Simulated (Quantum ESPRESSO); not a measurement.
Quantum ESPRESSO run on IrRh3 (I4/mmm, 4 atoms in the cell): zone-centre phonon calculation.

Computed with LDA (PZ), GBRV 1.5 ultrasoft (LDA) pseudopotentials (plane waves; Quantum ESPRESSO).

```yaml
crystal:
  lattice:
    - [-1.91250, 1.91250, 3.83094]
    - [1.91250, -1.91250, 3.83094]
    - [1.91250, 1.91250, -3.83094]
  atoms:
    - { symbol: Ir, position: [0.00000, 0.00000, 0.00000] }
    - { symbol: Rh, position: [0.75000, 0.25000, 0.50000] }
    - { symbol: Rh, position: [0.25000, 0.75000, 0.50000] }
    - { symbol: Rh, position: [0.50000, 0.50000, 0.00000] }
```

Reference input (self-consistent single point, DFT, LDA (PZ), plane waves, GBRV 1.5 ultrasoft (LDA) pseudopotentials): ecutwfc = 40 Ry; ecutrho = 320 Ry; occupations = smearing; smearing = fermi-dirac; degauss = 0.0073499 Ry; potentials = {Ir: ir_lda_v1.2.uspp.F.UPF, Rh: rh_lda_v1.4.uspp.F.UPF}; K_POINTS = automatic 6 6 6 0 0 0; conv_thr = 1e-11 Ry. This run's input differs from it in these lines:

```diff
@@ -12,4 +12,4 @@
  ntyp = 2,
- ecutwfc = 40,
- ecutrho = 320,
+ ecutwfc = 28,
+ ecutrho = 224,
  occupations = 'smearing',
```

Step 2 (ph.x):

```fortran
phonons at the zone centre
&INPUTPH
 prefix = 'pwscf',
 outdir = './tmp/',
 tr2_ph = 1.0d-14,
 fildyn = 'dyn.G',
/
0.0 0.0 0.0
```

Step 3 (dynmat.x):

```fortran
&INPUT
 fildyn = 'dyn.G',
 asr = 'simple',
/
```

Output (repeated stretches shortened):

Output of step 1:

```
     Self-consistent Calculation

     iteration #  1     ecut=    28.00 Ry     beta= 0.70

     negative rho (up, down):  4.411E-01 0.000E+00

     total energy              =    -693.94981101 Ry
     estimated scf accuracy    <       3.30114160 Ry

     iteration #  2     ecut=    28.00 Ry     beta= 0.70

     negative rho (up, down):  4.809E-01 0.000E+00

     total energy              =    -693.89261935 Ry
     estimated scf accuracy    <       7.92104393 Ry

     iteration #  3     ecut=    28.00 Ry     beta= 0.70

     negative rho (up, down):  4.742E-01 0.000E+00

     total energy              =    -694.94461428 Ry
     estimated scf accuracy    <       3.91159654 Ry

   [... 10 blocks of this kind left out ...]

     iteration # 14     ecut=    28.00 Ry     beta= 0.70

     negative rho (up, down):  4.753E-01 0.000E+00

     total energy              =    -695.46609162 Ry
     estimated scf accuracy    <          2.3E-11 Ry

     iteration # 15     ecut=    28.00 Ry     beta= 0.70

     negative rho (up, down):  4.753E-01 0.000E+00
     End of self-consistent calculation

     the Fermi energy is    21.6460 ev

!    total energy              =    -695.46609162 Ry
     estimated scf accuracy    <          1.8E-12 Ry
     smearing contrib. (-TS)   =      -0.01146251 Ry
     internal energy E=F+TS    =    -695.45462911 Ry

     convergence has been achieved in  15 iterations

     negative rho (up, down):  4.753E-01 0.000E+00

     Forces acting on atoms (cartesian axes, Ry/au):

     atom    1 type  1   force =     0.00000000    0.00000000    0.00000000
   [... zero for the other atoms too ...]

     Total force =     0.000000     Total SCF correction =     0.000000

     negative rho (up, down):  4.753E-01 0.000E+00
          total   stress  (Ry/bohr**3)                   (kbar)     P=    -1221.18
  -0.00828496  -0.00000000   0.00000000        -1218.76       -0.00        0.00
  -0.00000000  -0.00828496   0.00000000           -0.00    -1218.76        0.00
   0.00000000   0.00000000  -0.00833430            0.00        0.00    -1226.02

   JOB DONE.
```

Output of step 2:

```
     Reading xml data from directory:

     ./tmp/pwscf.save/

     G-vector sticks info
     --------------------
     sticks:   dense  smooth     PW     G-vecs:    dense   smooth      PW
     Sum        1327     657    261                21435     7561    1847

     negative rho (up, down):  4.753E-01 0.000E+00
     Reading collected, re-writing distributed wavefunctions in ./tmp/

     Number and degeneracy of irreps per q-point
       N         xq(1)         xq(2)         xq(3)   N irreps
       1   0.000000000   0.000000000   0.000000000       8
        1   2   1   1   1   2   2   2

     Calculation of q =    0.0000000   0.0000000   0.0000000

     phonons at the zone centre

     bravais-lattice index     =            0
     lattice parameter (alat)  =       8.8619  a.u.
   [... lines left out ...]

     Representation     1      1 modes -  To be done

     Representation     2      2 modes -  To be done

     Representation     3      1 modes -  To be done

     Representation     4      1 modes -  To be done

     Representation     5      1 modes -  To be done

     Representation     6      2 modes -  To be done

     Representation     7      2 modes -  To be done

     Representation     8      2 modes -  To be done

     Alpha used in Ewald sum =   2.0000

     negative rho (up, down):  4.753E-01 0.000E+00
     Representation #   1 mode #   1

     Self-consistent Calculation

      iter #   1   av.it.:   7.3
      thresh= 1.000E-02 alpha_mix =  0.700 |ddv_scf|^2 =  2.139E-05

      iter #   2   av.it.:  11.5
      thresh= 4.625E-04 alpha_mix =  0.700 |ddv_scf|^2 =  6.206E-06

   [... 4 blocks of this kind left out ...]

      iter #   7   av.it.:  12.7
      thresh= 1.570E-08 alpha_mix =  0.700 |ddv_scf|^2 =  6.889E-16
     End of self-consistent calculation

     Convergence has been achieved

     Representation #   2 modes #   2   3

     Self-consistent Calculation

      iter #   1   av.it.:   8.0
      thresh= 1.000E-02 alpha_mix =  0.700 |ddv_scf|^2 =  1.008E-05

      iter #   2   av.it.:  13.3
      thresh= 3.175E-04 alpha_mix =  0.700 |ddv_scf|^2 =  4.127E-06

   [... 3 blocks of this kind left out ...]

      iter #   6   av.it.:  14.5
      thresh= 5.248E-08 alpha_mix =  0.700 |ddv_scf|^2 =  7.059E-15

     End of self-consistent calculation

     Convergence has been achieved

   [... 5 blocks of this kind left out ...]

     Representation #   8 modes #  11  12

     Self-consistent Calculation

      iter #   1   av.it.:   7.6
      thresh= 1.000E-02 alpha_mix =  0.700 |ddv_scf|^2 =  5.259E-06

      iter #   2   av.it.:  13.6
   [... lines left out ...]

     freq (   1-   2) =        -11.4  [cm-1]   --> E_u  X_5' M_5'  I
     freq (   3-   3) =         -7.5  [cm-1]   --> A_2u X_4' M_4'  I
     freq (   4-   5) =        146.7  [cm-1]   --> E_u  X_5' M_5'  I
     freq (   6-   6) =        147.2  [cm-1]   --> A_2u X_4' M_4'  I
     freq (   7-   7) =        167.4  [cm-1]   --> B_1g X_2  M_2   R
     freq (   8-   9) =        184.8  [cm-1]   --> E_g  X_5  M_5   R
     freq (  10-  11) =        186.1  [cm-1]   --> E_u  X_5' M_5'  I
     freq (  12-  12) =        203.4  [cm-1]   --> A_2u X_4' M_4'  I
   JOB DONE.
```

Output of step 3:

```
     diagonalizing the dynamical matrix ...

 q =      0.00000000     0.00000000     0.00000000
 **************************************************************************
     freq (    1) =      -0.000000 [THz] =      -0.000005 [cm-1]
 ( -0.475553   0.000000     0.153241   0.000000     0.019148  -0.000000   )
 ( -0.475553   0.000000     0.153241   0.000000     0.019148  -0.000000   )
 ( -0.475553   0.000000     0.153241   0.000000     0.019148  -0.000000   )
 ( -0.475553   0.000000     0.153241   0.000000     0.019148  -0.000000   )
     freq (    2) =      -0.000000 [THz] =      -0.000002 [cm-1]
 ( -0.153368   0.000000    -0.475897   0.000000    -0.000379   0.000000   )
 ( -0.153368   0.000000    -0.475897   0.000000    -0.000379   0.000000   )
   [... lines left out ...]
 ( -0.445300   0.000000    -0.749971   0.000000    -0.000000   0.000000   )
     freq (   12) =       6.102732 [THz] =     203.565236 [cm-1]
 ( -0.000000   0.000000     0.000000   0.000000     0.191562   0.000000   )
 ( -0.000000   0.000000     0.000000   0.000000    -0.510984   0.000000   )
 ( -0.000000   0.000000     0.000000   0.000000    -0.510984   0.000000   )
 (  0.000000   0.000000    -0.000000   0.000000     0.664149   0.000000   )
 **************************************************************************
```

The run converged in 15 iterations. 

Summary of the result:
* **Free energy E − TS**: -9462.2982 eV
* **Fermi level (on the code's own zero)**: 21.65 eV
* **Pressure**: -122.12 GPa (mostly an artefact of the low 28 Ry cutoff; the reference input at 40 Ry gives -15.09 GPa for the same cell)
* **Zone-centre frequencies (cm⁻¹; negative means imaginary)**: 0, 0, 0, 147, 147, 147, 168, 185, 185, 186, 186, 204

The starting cell comes from a database of computed structures (which also holds hypothetical and non-ambient phases and stackings), without a prior relaxation at this level. Its lattice was rescaled by up to half a per cent. Spin polarisation is off.
